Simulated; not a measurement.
**A computed series for Ga2O3: response to strain**

The reference is Ga₂O₃ (space group C2/m, No. 12).

```
Ga2O3
1.0
    6.22762    -1.54173     0.00000
    6.22762     1.54173     0.00000
   -1.39233     0.00000     5.71032
Ga O
4 6
Cartesian
  0.01334   0.00000   4.53800
 11.04958   0.00000   1.17231
  7.76436   0.00000   1.79396
  3.29855   0.00000   3.91636
  1.88423   0.00000   0.62349
  9.17868   0.00000   5.08683
  1.37777   0.00000   3.22268
  9.68515   0.00000   2.48764
  5.82074   0.00000   1.46590
  5.24218   0.00000   4.24441
```

Cartesian axes are those of the cell as printed.

Strains are applied to the cell and any free atomic positions relax.

Levels (PAW): PBE (420 eV, without spin-orbit coupling); PBEsol (420 eV, no spin-orbit coupling).

The base cell above is that of PBE; each level relaxes its own structures.

Notes on the quantities. energy relative to the base: free energy F.

```json
[
 {"case": "isotropic strain +4.69 %", "energy relative to the base, PBE": "+92 meV/atom", "energy relative to the base, PBEsol": "+97 meV/atom"},
 {"case": "uniaxial strain ε_xx = +1.29 %", "energy relative to the base, PBE": "+1.2 meV/atom", "energy relative to the base, PBEsol": "+1.2 meV/atom"},
 {"case": "tensor shear ε_xy = −0.99 %", "energy relative to the base, PBE": "+1.2 meV/atom", "energy relative to the base, PBEsol": "+1.2 meV/atom"},
 {"case": "tensor shear ε_xy = −0.87 %", "energy relative to the base, PBE": "+0.9 meV/atom", "energy relative to the base, PBEsol": "+0.9 meV/atom"},
 {"case": "strain tensor (xx, yy, zz, yz, xz, xy) = (−1.95, +0.62, +0.48, +1.04, −0.22, −0.02) %", "energy relative to the base, PBE": "+2.5 meV/atom", "energy relative to the base, PBEsol": "+2.6 meV/atom"}
]
```

The two levels differ by at most about 5.0 meV/atom. Near ties aside, they put the cases in the same order.

Stability against distortions was not tested.
